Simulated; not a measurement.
## Effect of uniaxial strain ε_yy = −1.36 % on FeSi

The reference is FeSi (space group P2_13, No. 198; a = 4.448 Å; non-magnetic). Axes: x, y, z lie along the cube axes.

Now apply this change: uniaxial strain ε_yy = −1.36 %, all other strain components held at zero, atoms relaxed at fixed cell.

Calculations: Kohn–Sham DFT with the PBE functional, run with PAW and 420 eV plane waves, spin-orbit coupling left out. Γ-centred 11×11×11 mesh, Fermi–Dirac width 0.05 eV.

```tsv
quantity	base	changed	shift
volume per atom	11.00 Å³	10.85 Å³	-0.15 Å³
shortest interatomic distance	2.275 Å	2.267 Å	-0.008 Å
energy relative to the base (free energy F)	0 meV/atom	+2.5 meV/atom	+2.5 meV/atom
band gap (uncertain: the edges found look like a band crossing or inverted bands; both cells)	0.16 eV	0.14 eV	-0.02 eV
stress (xx, yy, zz, yz, xz, xy; compression positive)	–	(1.97, 5.50, 1.93, 0.00, 0.00, 0.00) GPa	–
```

Final structure:

```
FeSi
1.0
    4.44801     0.00000     0.00000
    0.00000     4.38751     0.00000
    0.00000     0.00000     4.44801
Fe Si
4 4
Direct
  0.13686   0.13733   0.13617
  0.63686   0.36267   0.86383
  0.86314   0.63733   0.36383
  0.36314   0.86267   0.63617
  0.84091   0.84171   0.84091
  0.34091   0.65829   0.15909
  0.15909   0.34171   0.65909
  0.65909   0.15829   0.34091
```

No phonon test of stability was made. Starting moments died away, wholly or in part, for the base; another magnetic solution may exist. All final runs are without spin polarisation. The zero or small gap of FeSi can change with the level of theory.
